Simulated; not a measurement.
A structure of Co(Si,Ge) alloy cell Co4Ge3Si (FeSi (B20) type start) off equilibrium:

```xyz
16
Lattice="4.5881 -0.0035 4.5896 -0.0069 4.5919 4.5930 -0.0010 -4.5930 4.5941" Properties=species:S:1:pos:R:3 pbc="T T T"
Co     3.9401    -1.6324     6.2919
Co     3.9607    -1.6679    10.8244
Co     2.9048    -2.9035     8.5173
Co     3.0009     1.5875     8.5026
Co     1.6746    -0.6888     7.5688
Co     1.5793    -0.5962     2.9626
Co     0.6579    -3.9281     5.2831
Co     0.6142     0.6406     5.1590
Si     0.7300     1.5626     3.0366
Ge     0.7401     1.5449     7.6597
Ge     1.5370    -1.5484     5.3308
Ge     1.5398     3.0343     5.3321
Ge     3.0368     0.7337    10.7369
Ge     3.0449     0.7390     6.1530
Si     3.8418    -0.7360     8.4352
Ge     3.8385     3.8219     8.4188
```

Calculation: PBE (plane waves to 420 eV, PAW). Scalar-relativistic, without spin–orbit coupling; the runs are not spin-polarised. Its k-point mesh 7×6×6, Fermi–Dirac width 0.05 eV.

### Question
What forces act on the atoms (eV/Å, in the order given), and what is the pressure?

### Answer
```
atom      Fx      Fy      Fz
----  ------  ------  ------
Co1    0.126  -0.223  -0.030
Co2   -0.070   0.073   0.038
Co3    0.043  -0.039   0.193
Co4   -0.255   0.242   0.126
Co5   -0.099   0.232  -0.206
Co6    0.315  -0.103  -0.115
Co7   -0.139  -0.131  -0.236
Co8    0.000  -0.038   0.183
Si9   -0.105   0.024  -0.172
Ge10  -0.128   0.173  -0.150
Ge11   0.337  -0.266  -0.173
Ge12   0.075  -0.022  -0.052
Ge13  -0.254  -0.038   0.124
Ge14  -0.111  -0.220   0.109
Si15   0.142   0.092   0.038
Ge16   0.121   0.244   0.323
```

Pressure: -0.91 GPa.
